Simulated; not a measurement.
Start of a relaxation of bcc Nb (1 1 0) on silicon (1 1 1) (film strained to the substrate, started from cuts of the bulks and a machine-learned relaxation; slabs Si50 and Nb32, which can lie off the formulas), prepared with a machine-learned potential:

```xyz
82
Lattice="10.2334 0.0000 0.0021 -2.1929 6.3303 0.0017 0.1882 -0.5180 25.1489" Properties=species:S:1:pos:R:3 pbc="T T T"
Si     4.7047     3.8169     0.8086
Si     7.4905    -0.0243     0.8970
Si     0.3462     2.2769     0.8077
Si     2.8366     5.6503     0.8873
Si    -1.0976     5.3158     0.8063
Si     4.9010     3.4330     3.1278
Si     7.8004     0.8683     3.0676
Si     1.2369     2.1918     2.9897
Si     2.0170     5.9723     3.0788
Si    -1.6800     4.7228     3.0099
Si     5.6357     1.3305     3.8852
Si     6.3758     5.1226     3.8843
Si     1.9824     0.0726     3.7940
Si     2.6964     3.8546     3.8706
Si    -0.9520     2.5904     3.7899
Si     5.6405     1.3284     6.2357
Si     6.3755     5.1289     6.2349
Si     1.9808     0.0647     6.1861
Si     2.7093     3.8584     6.2262
Si    -0.9359     2.5958     6.1822
Si     4.1766     5.5509     7.0181
Si     7.1163     3.0141     7.0011
Si     0.5152     4.2872     6.9909
Si     3.4373     1.7425     6.9984
Si    -0.2041     0.4932     6.9910
Si     4.1764     5.5611     9.3800
Si     7.1253     3.0137     9.3624
Si     0.5242     4.2857     9.3636
Si     3.4381     1.7401     9.3584
Si    -0.2037     0.4889     9.3631
Si     4.9177     3.4332    10.0844
Si     7.8468     0.9095    10.1892
Si     1.2532     2.1744    10.1486
Si     1.9772     5.9681    10.1849
Si    -1.6625     4.7101    10.1499
Si     4.9223     3.4139    12.4063
Si     7.8665     0.9076    12.5919
Si     1.2588     2.1734    12.5101
Si     1.9632     5.9496    12.5749
Si    -1.6651     4.7129    12.5163
Si     5.6430     1.3099    13.2644
Si     6.3602     5.0694    13.2934
Si     1.9405     0.0862    13.3703
Si     2.7611     3.8220    13.2696
Si     9.3313     2.6503    13.3667
Si     5.4617     1.6967    15.5843
Si     5.9858     4.2038    15.4608
Si     1.0979     0.0672    15.5649
Si     3.5126     3.3729    15.4628
Si     9.8317     3.3045    15.5657
Nb     3.2336     0.9740    17.0538
Nb    -0.7712     4.8598    17.5555
Nb     6.1222    -0.2188    17.1779
Nb     1.8937     4.0682    17.3004
Nb     6.8022     5.7577    17.3060
Nb     0.3619     1.7059    17.4265
Nb     4.9169     3.2810    17.6125
Nb     7.6631     2.4988    17.0651
Nb     0.9112     0.1482    19.6647
Nb     7.1945     4.0297    19.5889
Nb     1.5534     5.6933    19.5322
Nb    -0.2162     3.2507    19.6652
Nb     4.3601     4.8786    19.6942
Nb     8.2635     0.9204    19.5216
Nb     2.6546     2.4581    19.5699
Nb     5.5122     1.5622    19.5253
Nb     6.6635     5.6271    21.9351
Nb     4.9736     3.1139    21.9360
Nb    -0.7583     4.8600    21.8429
Nb     7.7191     2.5047    21.9947
Nb     2.1012     4.0459    21.9285
Nb     5.9968     0.1720    21.9032
Nb     0.3614     1.7031    21.8621
Nb     3.1958     0.9406    21.9940
Nb     4.3984     4.8229    23.8833
Nb     2.6925     2.5652    24.4476
Nb     7.1223     4.0733    24.4560
Nb     5.5725     1.3655    24.3920
Nb    -0.1854     3.2931    24.0217
Nb     1.3514     5.6365    24.2035
Nb     8.4497     1.0193    24.2049
Nb     0.8829     0.1180    24.0253
```

These are PBE (plane waves to 420 eV, PAW) values and carry that method's errors. Spin–orbit coupling is left out; the runs are not spin-polarised. Its k-point mesh 3×4×1, Fermi–Dirac width 0.05 eV.

Held fixed: cell quantities a, b, gamma; free forces relaxed under 0.04 eV/Å.

Q: What does it relax into, and how much energy is released?

A: The energy falls by 3.615 eV, and the end has space group P1.

```xyz
82
Lattice="10.2334 0.0000 0.0095 -2.1929 6.3303 -0.0190 0.2062 -0.5942 25.3446" Properties=species:S:1:pos:R:3 pbc="T T T"
Si     4.7234     3.9261     0.7906
Si     8.3978    -0.0332     0.8308
Si     0.9366     2.5690     0.9131
Si     2.0608     4.8653     0.8096
Si    -1.7073     5.2014     0.9023
Si     4.9183     3.3379     3.0814
Si     7.9385     0.6739     3.0712
Si     1.2702     2.0816     3.1820
Si     1.9980     5.7077     3.0491
Si    -1.6717     4.6080     3.1712
Si     5.6776     1.1443     3.6885
Si     6.3834     4.9525     4.0178
Si     2.0236    -0.0621     3.8915
Si     2.7676     3.7020     4.0159
Si    -0.9376     2.4566     3.8813
Si     5.6699     1.1657     6.1344
Si     6.3829     4.9555     6.3595
Si     2.0252    -0.0526     6.2621
Si     2.7660     3.7039     6.3579
Si    -0.9445     2.4639     6.2520
Si     4.1889     5.4438     7.0907
Si     7.1033     2.8204     7.0710
Si     0.5461     4.1577     7.0234
Si     3.5206     1.5794     7.0701
Si    -0.1940     0.3567     7.0341
Si     4.1888     5.4445     9.4739
Si     7.1156     2.8286     9.4471
Si     0.5544     4.1731     9.3823
Si     3.5055     1.5787     9.4461
Si    -0.2107     0.3633     9.3925
Si     4.9254     3.3152    10.1965
Si     7.8693     0.7522    10.3480
Si     1.2775     2.0485    10.1004
Si     2.0065     5.8107    10.3277
Si    -1.6575     4.5761    10.0903
Si     4.9345     3.2893    12.5529
Si     7.8920     0.7454    12.7729
Si     1.2748     2.0482    12.4339
Si     1.9934     5.7908    12.7529
Si    -1.6548     4.5771    12.4238
Si     5.6516     1.2202    13.4332
Si     6.4674     4.8854    13.4165
Si     1.9193    -0.0361    13.3002
Si     2.7434     3.5949    13.4186
Si     9.3622     2.5427    13.3053
Si     5.4697     1.7599    15.7210
Si     6.9611     4.1292    15.6424
Si     1.5687     0.3917    15.5771
Si     2.8117     2.6937    15.6456
Si     9.3784     3.1177    15.5788
Nb     3.3048     0.9678    17.5269
Nb    -0.8582     4.9770    17.4471
Nb     6.0272     0.1355    17.6113
Nb     1.9714     4.2523    17.5386
Nb     6.6610     5.8764    17.5375
Nb     0.3982     1.8625    17.4533
Nb     4.8486     3.5405    17.4863
Nb     7.6527     2.4712    17.5251
Nb     0.8983     0.2029    19.7744
Nb     7.1909     4.1704    19.7728
Nb     1.5190     5.7207    19.7920
Nb    -0.2196     3.3595    19.7649
Nb     4.3636     4.9317    19.8014
Nb     8.3041     0.9829    19.8116
Nb     2.6159     2.5850    19.7734
Nb     5.4458     1.8066    19.7771
Nb     6.6511     5.7395    22.0335
Nb     4.9053     3.3671    22.0342
Nb    -0.7620     4.9333    22.0488
Nb     7.7605     2.5685    22.0153
Nb     2.0704     4.1509    22.0313
Nb     6.0039     0.1997    22.0183
Nb     0.3474     1.7723    22.0586
Nb     3.1585     0.9729    22.0154
Nb     4.3105     5.0834    24.3229
Nb     2.7970     2.5305    24.2820
Nb     7.0845     4.0128    24.2841
Nb     5.4878     1.6945    24.2369
Nb    -0.1406     3.4146    24.3861
Nb     1.4306     5.8112    24.2465
Nb     8.3153     1.0995    24.2654
Nb     0.7991     0.1983    24.3948
```
